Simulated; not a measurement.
```
CELL_PARAMETERS angstrom
     -2.89627    -1.67216    -4.70674
     -2.86406     4.96070     0.00000
      5.62510     3.24765    -4.57037
ATOMIC_POSITIONS crystal
  La 0.42679 0.50030 0.96013
  Ce 0.95370 0.02381 0.45204
  Ce 0.45370 0.47619 0.45204
  La 0.92679 0.99970 0.96013
  W  0.94540 0.50038 0.69997
  Ta 0.42095 0.99626 0.20239
  Ta 0.92095 0.50374 0.20239
  W  0.44540 0.99962 0.69997
  N  0.19408 0.29929 0.18962
  N  0.69990 0.80318 0.66826
  N  0.86660 0.43537 0.46058
  N  0.38618 0.94815 0.94702
  N  0.08487 0.80834 0.23670
  N  0.59476 0.28947 0.71991
  N  0.88618 0.55185 0.94702
  N  0.36660 0.06463 0.46058
  N  0.58487 0.69166 0.23670
  N  0.09476 0.21053 0.71991
  N  0.69408 0.20071 0.18962
  N  0.19990 0.69682 0.66826
```

Values marked by level come from PBE (plane waves to 420 eV, PAW); PBE with spin-orbit coupling (plane waves to 420 eV, PAW); HSE06 (plane waves to 420 eV, PAW). Geometries and values that name no level are of the first. Values not marked SOC have no spin–orbit coupling; the runs are not spin-polarised; cerium has no Hubbard term. Its k-point mesh 4×4×3, Fermi–Dirac width 0.01 eV. HSE06 ran on meshes of its own (3×3×2); its edges and gaps are taken over the mesh and over extra points off it, mostly where PBE has its edges.

Task: Give the composition and order of this alloy cell, and its volume, bond lengths and gap.

Result: A 20-atom cell of (La,Ce)(W,Ta)N3 started in the polar rhombohedral perovskite structure, site fractions La 0.500, Ce 0.500, W 0.500, Ta 0.500, short-range order +0.33 in the first shell of the mixed sites (0 is random, a negative value favours unlike neighbours), space group Pc at the end.
- volume per atom: 13.13 Å³
- La–N bonds: 2.861 Å on average, from 2.461 to 3.302 (22)
- Ce–N bonds: 2.745 Å on average, from 2.244 to 3.343 (20)
- N–W bonds: 2.061 Å on average, from 1.869 to 2.364 (12)
- N–Ta bonds: 2.092 Å on average, from 1.967 to 2.237 (12)
- check of the structure type: not passed: over a tenth of the atoms count other neighbours than the ideal type within 1.2 times their shortest bond (scaled by covalent radii), so no mixing enthalpy is given
- PBE gap over the mesh and listed points off it: 0.89 eV
- HSE06 gap (3×3×2 mesh): 1.90 eV
- PBE+SOC gap over the mesh and listed points off it: 0.81 eV
